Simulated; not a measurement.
Consider interstitial Al in monoclinic HfO2, charge state +3. Calculation: PBE, PAW (plane waves to 420 eV).

The input:

Input:
```yaml
crystal:
  lattice:
    - [10.32304913, 0.0, 0.0]
    - [0.0, 10.42401755, 0.0]
    - [-1.79660099, 0.0, 10.55307174]
  atoms:
    - { symbol: Hf, position: [0.1337674, 0.2250486, 0.3550207] }
    - { symbol: Hf, position: [0.1364954, 0.2285823, 0.8539801] }
    - { symbol: Hf, position: [0.1326566, 0.7326129, 0.357719] }
    - { symbol: Hf, position: [0.1372719, 0.7317889, 0.8537244] }
    - { symbol: Hf, position: [0.6376873, 0.2306294, 0.3509925] }
    - { symbol: Hf, position: [0.6379013, 0.2295793, 0.8529179] }
    - { symbol: Hf, position: [0.6451932, 0.7373778, 0.3555406] }
    - { symbol: Hf, position: [0.6392417, 0.7322394, 0.8481916] }
    - { symbol: Hf, position: [0.3542957, 0.2626044, 0.1474638] }
    - { symbol: Hf, position: [0.35968, 0.265134, 0.6567353] }
    - { symbol: Hf, position: [0.3598638, 0.7788758, 0.1447732] }
    - { symbol: Hf, position: [0.3635263, 0.7715449, 0.6486] }
    - { symbol: Hf, position: [0.8647916, 0.2705656, 0.1473929] }
    - { symbol: Hf, position: [0.8618665, 0.2687804, 0.6468263] }
    - { symbol: Hf, position: [0.8668575, 0.7723143, 0.1471753] }
    - { symbol: Hf, position: [0.8617024, 0.7726926, 0.648337] }
    - { symbol: Hf, position: [0.3478561, 0.476207, 0.422326] }
    - { symbol: Hf, position: [0.3628022, 0.4839172, 0.8978049] }
    - { symbol: Hf, position: [0.3640235, 0.9792509, 0.3999439] }
    - { symbol: Hf, position: [0.364554, 0.9793926, 0.8969438] }
    - { symbol: Hf, position: [0.8613286, 0.479482, 0.3960535] }
    - { symbol: Hf, position: [0.867164, 0.4801187, 0.8920441] }
    - { symbol: Hf, position: [0.8612338, 0.9817447, 0.3989111] }
    - { symbol: Hf, position: [0.8617148, 0.9803428, 0.8973167] }
    - { symbol: Hf, position: [0.1359555, 0.0197576, 0.1023002] }
    - { symbol: Hf, position: [0.1365596, 0.0192162, 0.6042209] }
    - { symbol: Hf, position: [0.1395276, 0.5177109, 0.1028201] }
    - { symbol: Hf, position: [0.130175, 0.5200753, 0.610466] }
    - { symbol: Hf, position: [0.638945, 0.0226474, 0.1022275] }
    - { symbol: Hf, position: [0.6365322, 0.0235863, 0.6036289] }
    - { symbol: Hf, position: [0.6570609, 0.5288284, 0.0892349] }
    - { symbol: Hf, position: [0.6384313, 0.5188386, 0.6010826] }
    - { symbol: O, position: [0.0326007, 0.0829416, 0.4249358] }
    - { symbol: O, position: [0.0328973, 0.0866649, 0.9256955] }
    - { symbol: O, position: [0.0330154, 0.5849458, 0.4266101] }
    - { symbol: O, position: [0.0384162, 0.5836643, 0.9242052] }
    - { symbol: O, position: [0.5303329, 0.0939039, 0.4248979] }
    - { symbol: O, position: [0.5342691, 0.0865319, 0.9255516] }
    - { symbol: O, position: [0.5339817, 0.5746144, 0.4134054] }
    - { symbol: O, position: [0.538884, 0.5867326, 0.9236718] }
    - { symbol: O, position: [0.469386, 0.4357744, 0.0929139] }
    - { symbol: O, position: [0.4633507, 0.4102966, 0.5784376] }
    - { symbol: O, position: [0.4691344, 0.9128115, 0.0757662] }
    - { symbol: O, position: [0.4675209, 0.914312, 0.5754899] }
    - { symbol: O, position: [0.966959, 0.4148605, 0.0756819] }
    - { symbol: O, position: [0.9598542, 0.4169613, 0.5778944] }
    - { symbol: O, position: [0.9678556, 0.9133308, 0.0763906] }
    - { symbol: O, position: [0.9654729, 0.9132636, 0.5758958] }
    - { symbol: O, position: [0.4652315, 0.3544115, 0.3100472] }
    - { symbol: O, position: [0.4661282, 0.3363599, 0.8338961] }
    - { symbol: O, position: [0.4690963, 0.8357625, 0.3249895] }
    - { symbol: O, position: [0.4677408, 0.8358251, 0.8246056] }
    - { symbol: O, position: [0.9632229, 0.3336716, 0.327979] }
    - { symbol: O, position: [0.9667299, 0.3349511, 0.8255885] }
    - { symbol: O, position: [0.9666316, 0.834995, 0.3286679] }
    - { symbol: O, position: [0.9650773, 0.8363408, 0.8273192] }
    - { symbol: O, position: [0.0328993, 0.1621137, 0.1756681] }
    - { symbol: O, position: [0.0347009, 0.1645561, 0.6743775] }
    - { symbol: O, position: [0.0455827, 0.6651837, 0.1786387] }
    - { symbol: O, position: [0.0318254, 0.6657421, 0.6764088] }
    - { symbol: O, position: [0.5305061, 0.1691483, 0.1729792] }
    - { symbol: O, position: [0.5316165, 0.1634614, 0.6778634] }
    - { symbol: O, position: [0.5352187, 0.6640568, 0.1774383] }
    - { symbol: O, position: [0.5326291, 0.662371, 0.6688286] }
    - { symbol: O, position: [0.2119945, 0.3637878, 0.502242] }
    - { symbol: O, position: [0.231792, 0.3703671, 0.9959178] }
    - { symbol: O, position: [0.2254995, 0.8704141, 0.4909748] }
    - { symbol: O, position: [0.2254792, 0.873969, 0.9907159] }
    - { symbol: O, position: [0.7206312, 0.3720507, 0.4856415] }
    - { symbol: O, position: [0.7271289, 0.3742413, 0.9865706] }
    - { symbol: O, position: [0.7230586, 0.8755105, 0.4899974] }
    - { symbol: O, position: [0.7248523, 0.87256, 0.9907169] }
    - { symbol: O, position: [0.2751805, 0.1263269, 0.0109797] }
    - { symbol: O, position: [0.2751657, 0.1263676, 0.5123113] }
    - { symbol: O, position: [0.2773294, 0.6322946, 0.011122] }
    - { symbol: O, position: [0.2712775, 0.6269691, 0.5106273] }
    - { symbol: O, position: [0.7753116, 0.1305675, 0.0107508] }
    - { symbol: O, position: [0.7745619, 0.1293801, 0.5089698] }
    - { symbol: O, position: [0.7865119, 0.6329425, 0.0060175] }
    - { symbol: O, position: [0.7701208, 0.6314706, 0.5073193] }
    - { symbol: O, position: [0.2759052, 0.1206092, 0.2602546] }
    - { symbol: O, position: [0.274951, 0.1212177, 0.762995] }
    - { symbol: O, position: [0.3040184, 0.6092785, 0.2513038] }
    - { symbol: O, position: [0.2758004, 0.6220807, 0.7615927] }
    - { symbol: O, position: [0.7717799, 0.1233482, 0.2605482] }
    - { symbol: O, position: [0.7750573, 0.1218962, 0.7598056] }
    - { symbol: O, position: [0.7788546, 0.6236413, 0.2562453] }
    - { symbol: O, position: [0.7748133, 0.6205799, 0.7566185] }
    - { symbol: O, position: [0.2195774, 0.3738171, 0.2488378] }
    - { symbol: O, position: [0.2242479, 0.3803717, 0.747144] }
    - { symbol: O, position: [0.2256415, 0.8737184, 0.2411061] }
    - { symbol: O, position: [0.2251248, 0.8783382, 0.7404829] }
    - { symbol: O, position: [0.7224441, 0.378751, 0.2302871] }
    - { symbol: O, position: [0.7232659, 0.3790504, 0.7364954] }
    - { symbol: O, position: [0.7269815, 0.8780929, 0.2400095] }
    - { symbol: O, position: [0.7234877, 0.8795375, 0.7389001] }
    - { symbol: Al, position: [0.4669152, 0.5215706, 0.2385251] }
  symmetry: { detect: false }
basis:
  ecutwfc: 420
  ecutrho_ratio: 4
  xc_grid: 2
kpoints:
  mp_grid: { grid: [1, 1, 1] }
hamiltonian:
  xc: pbe
  dispersion: none
  pseudopotentials: { kind: paw }
total_charge: 3
scf:
  occupations: { method: fermi_dirac, width: 0.01 }
  n_extra_bands: 38
  lower_state_search: "off"
relax:
  f_tol: 0.025
  max_steps: 70
  adjacent_minimum: "off"
  escape_saddle: false
output:
  forces: true
```

What the program printed (shortened: later set-up and iteration lines, positions, band rows cut):

```
Relaxation: its limit of steps is 70 (relax.max_steps)
WARN dft: RAYON_NUM_THREADS=8 ignored (pool sized by the plan → 8); use --threads N
Pseudopotentials: kind: paw
Pseudopotential: Hf, paw, valence charge 26
Pseudopotential: O, paw, valence charge 6
Pseudopotential: Al, paw, valence charge 3
Functional definition: PBE
Crystal: 97 atoms, lattice volume = 1135.591 Å³
Basis set: ecut = 420 eV, 22165 PW (Γ), exchange–correlation on 144×144×144 points (8 copies of the dense FFT grid, shifted against one another)
Bands: 646, of which v1, the nominal top of the filled ones, is band 608 counted from 1 (607 counted from 0)
Symmetry: 1 space group operations
k-points: 1
Initial density: superposition of atomic densities (neutral atoms scaled as one to the charged cell's electrons …
Initial wavefunctions: pseudopotential atomic-orbital guess
Eigensolver: davidson (1 slots, one band per worker (no LLC map))
Functional: x = pbe(κ = 0.804, μ = 0.2195149727645171), c = pbe(β = 0.06672455060314922)
SCF iter   1: F=—  HF=-540159.127542 eV  |F-HF|=—  |Δ(HF+E_count)|=         —  Δρ=1.19e-2  dr2=1.59e0  ethr=1.77e-3  ⟨swp⟩=6.0  Hψ=2143  notcnv=0  defer=22
all-band conjugate gradients solve this SCF's bands
preconditioner: auto → Resta (q_TF=auto, 2.760 Å⁻¹)
SCF iter   2: F=—  HF=-540158.623892 eV  |F-HF|=—  |Δ(HF+E_count)|=   5.04e-1  Δρ=5.30e-3  dr2=3.73e-1  ethr=1.31e-4  ⟨swp⟩=2.0  Hψ=1426  notcnv=0  defer=31
SCF iter   3: F=—  HF=-540158.477312 eV  |F-HF|=—  |Δ(HF+E_count)|=   1.47e-1  Δρ=2.10e-3  dr2=7.37e-2  ethr=3.07e-5  ⟨swp⟩=3.0  Hψ=1235  notcnv=0  defer=31
SCF iter   4: F=—  HF=-540158.446266 eV  |F-HF|=—  |Δ(HF+E_count)|=   3.10e-2  Δρ=9.78e-4  dr2=1.06e-2  ethr=6.06e-6  ⟨swp⟩=2.0  Hψ=1230  notcnv=0  defer=31
SCF iter   5: F=—  HF=-540158.455835 eV  |F-HF|=—  |Δ(HF+E_count)|=   9.57e-3  Δρ=4.54e-4  dr2=2.13e-3  ethr=8.75e-7  ⟨swp⟩=2.0  Hψ=1261  notcnv=0  defer=31
SCF iter   6: F=—  HF=-540158.455641 eV  |F-HF|=—  |Δ(HF+E_count)|=   1.94e-4  Δρ=1.35e-4  dr2=3.41e-4  ethr=1.75e-7  ⟨swp⟩=2.0  Hψ=1291  notcnv=0  defer=31
SCF iter   7: F=—  HF=-540158.455910 eV  |F-HF|=—  |Δ(HF+E_count)|=   2.69e-4  Δρ=6.50e-5  dr2=4.98e-5  ethr=2.81e-8  ⟨swp⟩=2.0  Hψ=1220  notcnv=0  defer=31
SCF iter   8: F=-540158.455927 eV  HF=-540158.455938 eV  |F-HF|=1.06e-5  |Δ(HF+E_count)|=   2.77e-5  Δρ=3.73e-5  dr2=1.42e-5  ethr=1.28e-9  ⟨swp⟩=5.0  Hψ=2367  notcnv=0
SCF 1 converged in 8 iterations: F = -540158.455927 eV  dr2 = 1.42e-5
relax step   1: F+E_penalty+E_count = -540158.45592693 eV  Δ(F+E_penalty+E_count) = +0.000e0 eV  max|allowed force component| = 1.807e0 eV/Å  Δτ_max = 0.0000 Å  (8 SCF iters, dr2 threshold 1.56e-5 eV, accepted)
density extrapolation: transplant  |δρ|_rms = 6.585e-2 e/Å³  SAD shift = 1.961e-1 e/Å³
SCF 2 converged in 6 iterations: F = -540158.738942 eV  dr2 = 4.23e-5
relax step   2: F+E_penalty+E_count = -540158.73894190 eV  Δ(F+E_penalty+E_count) = -2.830e-1 eV  max|allowed force component| = 9.301e-1 eV/Å  Δτ_max = 0.1092 Å  (6 SCF iters, dr2 threshold 1.00e-4 eV, accepted)
density extrapolation: transplant  |δρ|_rms = 6.582e-2 e/Å³  SAD shift = 1.744e-1 e/Å³
SCF 3 converged in 6 iterations: F = -540158.927932 eV  dr2 = 2.85e-5
relax step   3: F+E_penalty+E_count = -540158.92793211 eV  Δ(F+E_penalty+E_count) = -1.890e-1 eV  max|allowed force component| = 2.875e-1 eV/Å  Δτ_max = 0.1059 Å  (6 SCF iters, dr2 threshold 5.41e-5 eV, accepted)
density extrapolation: transplant  |δρ|_rms = 6.585e-2 e/Å³  SAD shift = 6.869e-2 e/Å³
SCF 4 converged in 6 iterations: F = -540158.961471 eV  dr2 = 4.40e-6
relax step   4: F+E_penalty+E_count = -540158.96147125 eV  Δ(F+E_penalty+E_count) = -3.354e-2 eV  max|allowed force component| = 4.991e-2 eV/Å  Δτ_max = 0.0398 Å  (6 SCF iters, dr2 threshold 7.89e-6 eV, accepted)
density extrapolation: transplant  |δρ|_rms = 6.583e-2 e/Å³  SAD shift = 9.966e-3 e/Å³
SCF 5 converged in 7 iterations: F = -540158.962603 eV  dr2 = 1.53e-8
relax step   5: F+E_penalty+E_count = -540158.96260328 eV  Δ(F+E_penalty+E_count) = -1.132e-3 eV  max|allowed force component| = 1.676e-2 eV/Å  Δτ_max = 0.0054 Å  (7 SCF iters, accepted)
SCF converged after 7 iterations
Free energy (F): -540158.962603 eV
Harris-Foulkes:  -540158.962603 eV  (|F-HF|=3.49e-10)
Internal energy: -540158.962603 eV  (E = F + TS)
E sigma→0 (E₀):  -540158.962603 eV
Fermi energy:    15.825364 eV
--- Per-component energies (eV) ---
  E_band       = -366.236457
  E_kinetic    = 24650.895235
  E_local      = -198872.224991  (includes V_loc(G=0)·N_el)
  E_nonlocal   = -36704.571094
  E_hartree    = 90878.964063
  E_xc         = -14332.334252
  E_vxc        = -14534.404627  (∫ρ·V_xc dr)
  E_paw        = -232241.987450  (= ΣΔE_a)
  E_vpaw       = 43335.982504  (= ΣTr[D̂ρ^β])
  E_aug_tail   = 0.158840  (compensation charges beyond the density's cutoff)
  E_ewald      = -173537.862955
  E_smearing   = -0.000000  (= −TS)
  E_closure    = -0.000000  (closes the sum)
  E_deformation_potential = 68.944390  (in the stress; not in F)
  Σ components = -540158.962603   (vs F -540158.962603, Δ=0.00e0)
  [band-id]    e_kinetic+e_local+e_nonlocal+2·e_hartree+e_vxc+e_vpaw+e_augmentation_tail = -366.236007   (vs E_band -366.236457, Δ=4.51e-4)
--- Forces (eV/Å), atoms counted from 1 ---
  atom   1  Hf     0.00214839    -0.00593957     0.00029660
  atom   2  Hf    -0.00102663    -0.00597971    -0.00456891
  atom   3  Hf    -0.00333249     0.01371033    -0.00947366
  atom   4  Hf     0.00542528     0.01085527    -0.00247672
  atom   5  Hf     0.00056668     0.00769750     0.00610386
  atom   6  Hf     0.00419500    -0.00233512    -0.01156937
  atom   7  Hf    -0.00200767     0.00900989    -0.00640078
  atom   8  Hf     0.00065305     0.00161577    -0.00437114
  atom   9  Hf    -0.00366761     0.00895611     0.01398207
  atom  10  Hf    -0.00239402    -0.00167219    -0.00799726
  atom  11  Hf    -0.01497942     0.00999494     0.00403049
  atom  12  Hf    -0.00151003     0.00229116    -0.00265536
  atom  13  Hf     0.00060500    -0.00255553    -0.00269519
  atom  14  Hf    -0.00777571     0.00519986    -0.00074974
  atom  15  Hf     0.00219935    -0.00307817     0.00568631
  atom  16  Hf    -0.00458921     0.00341344    -0.00238719
  atom  17  Hf     0.00711851    -0.00057628    -0.00825426
  atom  18  Hf    -0.00329895     0.00779588    -0.00100820
  atom  19  Hf     0.00631853    -0.00604632    -0.00143879
  atom  20  Hf    -0.00848157    -0.00460380    -0.00097981
  atom  21  Hf    -0.00881045    -0.00465250     0.00006863
  atom  22  Hf    -0.01038120    -0.00596455    -0.00834490
  atom  23  Hf    -0.00055480    -0.01086987     0.00297854
  atom  24  Hf     0.00028896    -0.00272104    -0.00086213
  atom  25  Hf     0.00244046    -0.01056276     0.00322208
  atom  26  Hf     0.00817597    -0.00055193    -0.00301924
  atom  27  Hf     0.00502455     0.00445638     0.00892263
  atom  28  Hf     0.01598372     0.00499210    -0.00080767
  atom  29  Hf    -0.00226562    -0.00538637    -0.00183743
  atom  30  Hf    -0.00329030    -0.00221706     0.00007487
  atom  31  Hf     0.00967697    -0.00725241     0.00669564
  atom  32  Hf    -0.00718592    -0.00861289    -0.01650322
  atom  33  O      0.00197047     0.00358412    -0.00197358
  atom  34  O     -0.00038832     0.00187881    -0.00133614
  atom  35  O     -0.00190877    -0.00461162    -0.00107843
  atom  36  O     -0.00010479    -0.00265197     0.00762204
  atom  37  O      0.00046883     0.00348757    -0.00406161
  atom  38  O      0.00537398     0.00399923     0.00127072
  atom  39  O     -0.00285658     0.00284515     0.01676264
  atom  40  O     -0.00233635    -0.00135929    -0.00362510
  atom  41  O     -0.00115234     0.00220713    -0.00490157
  atom  42  O      0.00708361     0.00289211     0.00782853
  atom  43  O      0.00466617     0.00299181    -0.00112314
  atom  44  O     -0.00390944    -0.00108633    -0.00111068
  atom  45  O      0.00065423     0.00056959     0.00261967
  atom  46  O     -0.00590296    -0.00228828    -0.00355025
  atom  47  O     -0.00255006     0.00176742    -0.00418142
  atom  48  O     -0.00453134    -0.00000398     0.00192294
  atom  49  O      0.00017000    -0.00345661     0.00467560
  atom  50  O     -0.00229652     0.00200272     0.00466332
  atom  51  O      0.01221344    -0.00267311     0.00622341
  atom  52  O     -0.00159794    -0.00076268    -0.00015056
  atom  53  O     -0.00662330     0.00257382    -0.00373504
  atom  54  O      0.00286456     0.00167907     0.00431979
  atom  55  O      0.00170145    -0.00247729     0.00156819
  atom  56  O     -0.00023462     0.00215521     0.00196882
  atom  57  O     -0.00450796     0.00729800     0.00043624
  atom  58  O     -0.00456068     0.00285262     0.00311492
  atom  59  O      0.00342553    -0.00675638    -0.00382613
  atom  60  O     -0.00200924     0.00192900     0.00183533
  atom  61  O      0.00238775    -0.00040349     0.00054497
  atom  62  O      0.00385789    -0.00040587     0.00057433
  atom  63  O      0.00333720     0.00559140     0.00663247
  atom  64  O      0.00654237    -0.00213093     0.00542143
  atom  65  O     -0.00066165    -0.00099611    -0.00028967
  atom  66  O     -0.00068787    -0.00364479    -0.00631982
  atom  67  O     -0.00223990    -0.00217701    -0.00541616
  atom  68  O     -0.00065023    -0.00306200    -0.00249360
  atom  69  O      0.00548899     0.00171679     0.00398890
  atom  70  O     -0.00083255    -0.00324883     0.00131188
  atom  71  O      0.00240768     0.00149418     0.00315019
  atom  72  O      0.00311686     0.00439229    -0.00395418
  atom  73  O     -0.00066256     0.00156225    -0.00323601
  atom  74  O      0.00131724    -0.00020654    -0.00589104
  atom  75  O     -0.00301472    -0.00247275    -0.00582864
  atom  76  O      0.00043328     0.00586955    -0.00292457
  atom  77  O      0.00065044     0.00014659     0.00000895
  atom  78  O     -0.00061371     0.00272106    -0.00233645
  atom  79  O      0.00340953    -0.00039149    -0.00589973
  atom  80  O     -0.00284540    -0.00279164     0.00605543
  atom  81  O     -0.00039819     0.00292920     0.00050480
  atom  82  O     -0.00267786     0.00196045     0.00154393
  atom  83  O      0.00671184    -0.00019476    -0.00270721
  atom  84  O     -0.00021975    -0.00041352    -0.00103126
  atom  85  O     -0.00279870     0.01048725     0.00018952
  atom  86  O     -0.00000934    -0.00458514     0.00510546
  atom  87  O     -0.00116700     0.00473905     0.00039804
  atom  88  O      0.00167087    -0.00117872     0.00247808
  atom  89  O     -0.00444661    -0.00856439     0.00187447
  atom  90  O     -0.00048046    -0.00480452     0.00516698
  atom  91  O     -0.00269615    -0.00161185     0.00870340
  atom  92  O      0.00018564    -0.00060207     0.00508637
  atom  93  O      0.00458669    -0.00575904    -0.00415140
  atom  94  O      0.00329694     0.00264579     0.00580393
  atom  95  O      0.00300355    -0.00515843     0.00328287
  atom  96  O      0.00142395     0.00364207     0.00325402
  atom  97  Al    -0.00512188    -0.01203619    -0.00439482
  max |Σ_I F_I| component: 5.43e-5 eV/Å
--- Band table ---
  band table: none
--- Relaxed structure (5 steps of the walk, 5 accepted, 0 SCFs on fresh bases) ---
  F+E_penalty+E_count = -540158.96260328 eV   max|allowed force component| = 1.676e-2 eV/Å
```
